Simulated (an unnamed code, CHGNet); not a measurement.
# Segregation of Ga: Al (fcc), Σ27 (115) [1-10] symmetric tilt

One Ga atom replaces one Al atom in a bicrystal of 44 atoms (one solute to 42 Å² of one boundary, a high coverage); atoms relaxed, cell held. Energies count from the site farthest from both boundaries, which lies only 4.1 Å away; negative means that the solute is drawn to the site. The cell is neutral. 

Levels: PBE (unnamed code, plane waves, PAW) and the machine-learned potential CHGNet 0.3.0. Spin-orbit coupling is left out.

```json
[
 {"distance (Å)": "0.14", "PBE (eV)": "0.00", "CHGNet (eV)": "0.03"},
 {"distance (Å)": "0.14", "PBE (eV)": "0.00", "CHGNet (eV)": "0.03"},
 {"distance (Å)": "1.22", "PBE (eV)": "-0.11", "CHGNet (eV)": "0.00"},
 {"distance (Å)": "1.22", "PBE (eV)": "-0.11", "CHGNet (eV)": "0.00"},
 {"distance (Å)": "4.10", "PBE (eV)": "0.00", "CHGNet (eV)": "0.00"}
]
```
